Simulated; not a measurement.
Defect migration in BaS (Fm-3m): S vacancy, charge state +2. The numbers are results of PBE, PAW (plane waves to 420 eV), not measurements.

Settings: 64 host sites, the relaxed PBE lattice, the Γ point alone, smearing 0.01 eV, spin-restricted, no image-charge correction. No zero-point or tunnelling terms. Spin-orbit coupling is left out. The charge state is imposed; whether it is stable for some Fermi level was not computed. Forms of the defect that were not tried may lie lower.

Barriers: single points on a 2×2×2 k-point mesh shifted by half a step at the bands' geometries (they differ from the bands' own by up to 0.28 eV, and are uncertain by about as much).

The step: one S atom jumps into the vacancy from a nearby S site; the atom moves 4.35 Å along (0.00, 0.48, 0.48) of the unit cell; the moving atom starts with neighbours 2 Ba at 3.16, 2 Ba at 3.22, 2 Ba at 3.28 Å and ends with 2 Ba at 3.16, 2 Ba at 3.22, 2 Ba at 3.28 Å.

### Question
What is the computed migration barrier of this step (PBE, PAW)?

### Answer
1.42 eV, the same both ways. At the saddle the moving atom has neighbours 2 Ba at 2.85, 2 Ba at 3.30 Å. The saddle point's order was not checked, and it lies on a symmetry element of the cell, where a band can be held.
